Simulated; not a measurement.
For AlN (model structure, started from the GeS type, Fm-3m, No. 225, 8 atoms in the cell), PBEsol (plane waves, PAW) gives:

- lattice constant a = 4.045 Å
- cohesive energy = 5.99 eV/atom

Task: What does r²SCAN+rVV10 (PAW) give for the same quantities?

Result: 
- lattice constant a: 4.033 Å (decreases by 0.3 %)
- cohesive energy: 5.80 eV/atom (decreases by 0.19 eV/atom)

Changes are worked out from the printed values.

Unless a cell is named, each level is at its own relaxed cell (PBEsol 8.27, r²SCAN+rVV10 8.20 Å³/atom).

The program's density-functional and Hartree–Fock values are scalar-relativistic unless marked +SOC, with PAW data made under PBE.

A model structure was made by putting elements into a prototype or built by hand; it is no filed structure, need not be a known phase, and can be a saddle point held by its symmetry.
